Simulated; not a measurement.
The parent structure is TaC in the rock salt structure (space group Fm-3m, No. 225).

```yaml
crystal:
  lattice:
    - [0.00000, 2.23794, 2.23794]
    - [2.23794, 0.00000, 2.23794]
    - [2.23794, 2.23794, 0.00000]
  atoms:
    - { symbol: C, position: [0.00000, 0.00000, 0.00000] }
    - { symbol: Ta, position: [0.50000, 0.50000, 0.50000] }
```

Level of theory: PBE, spin-orbit coupling left out, earlier PAW set.

For the base:

The lattice parameter a is 4.476 Å.

Now apply this change: full substitution Ta → W, then cell and atoms are relaxed.

Tabulated Pauling electronegativity and covalent radius: Ta 1.50, 1.70 Å; W 2.36, 1.62 Å.

Problem. What does the calculation give for the lattice parameter a after the change?

Solution. The lattice parameter a falls by 0.096 Å to 4.380 Å.

No phonon test of stability was made. For WC in this form, whether it has been made was not checked. All final runs are without spin polarisation. An odd electron count without spin: TaC.
